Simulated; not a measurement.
## Carrier doping in Be2C

Start from Be$_{2}$C (space group Fm-3m, No. 225; a = 4.328 Å).

Carriers are added at fixed cell with a uniform background; the Fermi–Dirac width is that of 300 K.

Calculations: PBE (plane waves to 420 eV, PAW, no spin-orbit coupling).

Notes on the quantities. Fermi level from band edge: Fermi level relative to the doped band's edge (positive inside the band; to 0.05 eV).

| variant | Fermi level from band edge | gap between the host's bands |
|---|---|---|
| undoped | – | 1.17 eV |
| electrons 1.0×10^21 cm⁻³ | +0.50 eV | 1.16 eV |
| electrons 1.5×10^21 cm⁻³ | +0.65 eV | 1.16 eV |
| electrons 1.0×10^22 cm⁻³ | +1.95 eV | 1.09 eV |
| electrons 2.0×10^22 cm⁻³ | +2.70 eV | 1.04 eV |
| holes 1.0×10^21 cm⁻³ | +0.25 eV | 1.19 eV |
| holes 1.5×10^21 cm⁻³ | +0.30 eV | 1.21 eV |
| holes 1.0×10^22 cm⁻³ | +1.00 eV | 1.40 eV |
| holes 2.0×10^22 cm⁻³ | +1.40 eV | 1.61 eV |

Charged cell with a jellium background: band edges are those of the host's band count, energies are not comparable with the neutral cell, and many-body gap narrowing is missing. Whether these cells are dynamically stable was not tested.

The program is a first-principles code.
